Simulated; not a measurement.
This concerns the formation energy of CaC6 (P6/mmm) from the elements. Reaction: Ca (fcc) + 6 C (graphite) → CaC6 (P6/mmm). Negative: the products are lower in energy. The value is per atom of the solid.

CaC6 (P6/mmm), 7 atoms in the cell; this is a structure built by hand that this text hasn't matched to a measured one, k-point mesh 8×10×10 on the run's own vectors.
```
CELL_PARAMETERS angstrom
      4.49700     0.00000     0.00000
      0.00000     3.74907     2.16452
      0.00000    -3.74907     2.16452
ATOMIC_POSITIONS crystal
  C  0.00000 0.00258 0.00258
  C  0.00000 0.66917 0.00258
  C  0.00000 0.33576 0.66917
  C  0.00000 0.00258 0.66917
  C  0.00000 0.66917 0.33576
  C  0.00000 0.33576 0.33576
  Ca 0.50000 0.66918 0.66918
```

Ca (fcc, Fm-3m), 1 atom in the cell, k-point mesh 18×18×18 on the run's own vectors. Conventional cell: a = b = c = 5.437 Å, α = β = γ = 90.00°.

C (graphite, P6₃/mmc), 4 atoms in the cell, k-point mesh 18×18×6 on the run's own vectors. Conventional cell: a = b = 2.465 Å, c = 6.742 Å, α = β = 90.00°, γ = 120.00°.

Plane-wave PAW calculations with the program, its default PAW set, cutoff 420 eV, 500 eV for r2SCAN. The structures are at rest with PBE+D3(BJ); other levels are single points on them. Neutral cells; Fermi-Dirac smearing of at most 0.10 eV in the solids, energies taken to zero width. The lattices are those relaxed with PBE+D3(BJ), so at other levels the solids can be strained, which adds to the spread. A dispersion term (D3(BJ), or D4 for r2SCAN) was computed beside these levels and is taken off wherever the name lacks it. Static lattices, no vibrational contributions. Cells are local rest points, mostly with their start's symmetry.

Question: Predict the value from r2SCAN+D4.

Answer: -0.05 eV/atom, for Ca (fcc) + 6 C (graphite) → CaC6 (P6/mmm).

Question: List the value at the remaining levels and say how far they part.

Answer: 
```json
[
 {"Functional": "PBE+D3(BJ)", "value (eV/atom)": "-0.04", "less r2SCAN+D4": "0.01"},
 {"Functional": "r2SCAN", "value (eV/atom)": "-0.06", "less r2SCAN+D4": "-0.01"}
]
```

The levels shown span only 0.02 eV/atom, too little to tell them apart.
